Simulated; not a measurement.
A one-dimensional Tl body, 1 atoms a period, stretched and compressed along its axis from its relaxed period of 3.048 Å, atoms relaxed at each length.

```yaml
crystal:
  lattice:
    - [11.00000, 0.00000, 0.00000]
    - [0.00000, 11.00000, 0.00000]
    - [0.00000, 0.00000, 3.04807]
  atoms:
    - { symbol: Tl, position: [0.50000, 0.50000, 0.00000] }
```

The numbers are results of PBE (plane waves to 420 eV, PAW), not measurements. Mesh 1×1×98, which is coarse for so narrow a smearing in a metal: the forces scatter from a smooth curve, and near zero strain the scatter is comparable with the force itself, so the relaxed period is approximate too. No spin polarisation. Periodic along z alone, with about 11 Å of vacuum beside it. A hypothetical model. Symmetry and one short period hold its shape; lower forms weren't sought. Pairing along the axis, which can open a gap, is among the distortions not tried. Values not marked SOC lack spin–orbit coupling. Buckling under compression is shut out by symmetry and the short period. Energies are free energies at a Fermi–Dirac width of 0.02 eV, from the unstrained cell.

```tsv
strain (%)	energy (meV a period)	axial force (nN)
-3.0	+11	-0.34
-1.5	+3	-0.21
0.0	0	-0.01
+3.0	?	?
```

Problem. Some entries are withheld; supply them.

Solution. 
- +3.0, energy (meV a period): +5
- +3.0, axial force (nN): +0.21
